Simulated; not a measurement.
Consider a periodic stack without vacuum, rock-salt TiN (1 1 0) on monoclinic HfO2 (0 1 0), 2 Al on Hf sites of the substrate and one O taken out at each interface (film strained to the substrate, started from cuts of the bulks and a machine-learned relaxation; slabs Hf16Al4O42 and N24Ti24, which can lie off the formulas): substrate slab Hf16Al4O42, film N24Ti24, surface cells [[0, -1], [2, -1]] and [[1, 1], [0, 4]], film strained by +2.8 and +3.8 %, outermost planes O/O and NTi/NTi as cut, which need not be the usual terminations and can put a slab off its formula. Its start:

```xyz
110
Lattice="5.3523 -0.0001 0.0733 7.0845 10.1762 0.2200 3.6737 1.5716 23.5682" Properties=species:S:1:pos:R:3 pbc="T T T"
Hf     5.0355     3.4707     2.3332
Hf    10.8336     8.5952     2.5078
Al     2.7933     1.2736     2.1940
Al     8.4329     6.4541     2.2896
Hf     4.8795     1.1644     5.0353
Hf     5.7475     6.3248     4.9786
Hf     7.6560     3.6242     4.3938
Hf     8.2954     8.6521     4.6193
O      5.9298     4.6615     3.7798
O     12.0164     9.7442     3.9471
O      1.2260     0.1458     5.6297
O      7.5345     5.3025     5.6361
O      3.5954    -0.0172     1.0468
O      3.3869     4.7610     2.9091
O      9.4329     9.8532     3.3649
O      5.8154     3.9274     0.5979
O      7.5554     6.1494     0.7159
O      6.6929     2.2708     2.9736
O      7.0984     7.3159     3.2570
O      3.8268     2.1335     3.5296
O      9.7020     7.2175     3.7240
O      3.7856     2.4171     1.0677
O      9.4252     7.6710     1.2756
Hf     4.7819     3.5409     7.4898
Hf    10.9538     8.5352     7.7658
Hf     2.1985     1.2302     7.0611
Hf     8.3720     6.3540     7.1991
Hf     4.8571     1.2495    10.0243
Hf    10.8620     6.1121    10.4863
Hf     7.4145     3.4588     9.7769
Hf     8.2534     8.6062     9.9489
O      5.6872     4.5314     9.0781
O     11.8457     9.6374     9.3401
O     13.4305    10.2717    11.3078
O      7.2722     4.9544    11.1281
O     10.9824    10.3214     6.6564
O     10.1673     5.2821     6.5098
O      8.3933     4.5975     8.3494
O      9.2622     9.7021     8.4830
O      6.1020     2.6542     5.9765
O      6.8682     7.7567     6.0011
O      6.2158     2.0768     8.6027
O      7.1493     7.3341     8.4838
O      3.5828     2.1432     8.5239
O      9.7724     7.1549     8.9473
O      3.4171     2.6586     5.9510
O      9.5705     7.7915     6.2577
Al     4.8785     3.3820    12.5789
Al    10.3475     8.1938    13.1348
Hf     7.3516     1.4410    12.6781
Hf     8.0276     6.3438    12.4864
O      9.8472     5.0159    11.9861
O      7.4445     5.2845    14.1244
O      9.9789     9.9048    13.5075
O      5.8715     2.5956    11.2685
O     12.2949     7.4002    11.0641
O      6.1084     2.8361    13.8063
O      6.5410     7.4508    13.3988
O      3.6705     2.3377    13.3978
O      9.0280     7.5121    14.1280
O      8.4674     2.0008    11.0263
O      9.5815     7.6416    11.5393
N     10.0605     5.2720    15.6213
N     11.3313     8.1354    15.7520
N     13.2440    10.5945    15.6666
N      8.0108     2.9434    15.7261
N      5.2799     2.8759    16.8088
N      7.0918     5.5238    16.8472
N      8.6714     8.0434    16.8603
N     10.5227    10.6033    16.9312
N      7.8949     2.9003    18.4472
N      9.6480     5.4627    18.4188
N     11.4079     8.0126    18.4859
N     13.1895    10.5557    18.5570
N     10.5168    10.5201    19.9878
N      5.1812     2.8738    19.8215
N      6.9372     5.4333    19.7964
N      8.7240     7.9930    19.8588
N     13.2035    10.4656    21.6023
N      7.8841     2.8917    21.4744
N      9.5337     5.4101    21.3858
N     11.3797     7.9609    21.4463
N      8.7186     7.8808    22.6507
N     10.5644    10.3869    22.8367
N      5.3321     2.7295    22.6436
N      6.7997     5.4789    22.5535
Ti     8.9357     4.2504    16.8381
Ti    10.4723     6.7172    16.8910
Ti    12.2759     9.3849    16.9790
Ti     7.0339     1.6549    16.8239
Ti     6.3960     4.2463    15.3549
Ti     7.4952     6.9957    15.2771
Ti     9.5268     9.3409    15.6086
Ti     4.3695     1.8324    15.3613
Ti    14.0844    11.7686    20.0284
Ti     8.7394     4.1789    19.8720
Ti    10.4959     6.7231    19.8680
Ti    12.3028     9.2499    19.9859
Ti     4.3169     1.6388    18.3539
Ti     6.1306     4.1639    18.3762
Ti     7.8347     6.7484    18.3351
Ti     9.6159     9.2795    18.4927
Ti    12.2327     9.0815    22.9946
Ti    14.0427    11.7813    22.9194
Ti     8.3022     4.4220    22.8949
Ti    10.3894     6.7343    22.9106
Ti     9.6240     9.2255    21.5034
Ti    11.4306    11.7212    21.6482
Ti     5.8752     4.1250    21.3574
Ti     7.7978     6.7372    21.3191
```

The start was prepared with a machine-learned potential, and the result is one local minimum, with the in-plane cell held and forces under 0.04 eV/Å; the film can end far from its bulk form.

These are PBE (plane waves to 420 eV, PAW) values and carry that method's errors. Scalar-relativistic, without spin–orbit coupling; the runs are not spin-polarised; PBE gaps are too small against experiment. Its k-point mesh 6×3×1, Fermi–Dirac width 0.05 eV.

Question: Predict the relaxed interface.

Answer: interface area: 54.5 Å²
period: 23.40 Å
heights between the nearest atoms of the two slabs at the two interfaces: 1.05 and 1.19 Å
O–Ti contacts across the interfaces within 1.22 times the sum of covalent radii: 16, mean 2.07 Å
Hf–Ti contacts across the interfaces within 1.22 times the sum of covalent radii: 11, mean 3.65 Å
Al–Ti contacts across the interfaces within 1.22 times the sum of covalent radii: 5, mean 3.12 Å
Hf–N contacts across the interfaces within 1.22 times the sum of covalent radii: 1, mean 2.85 Å
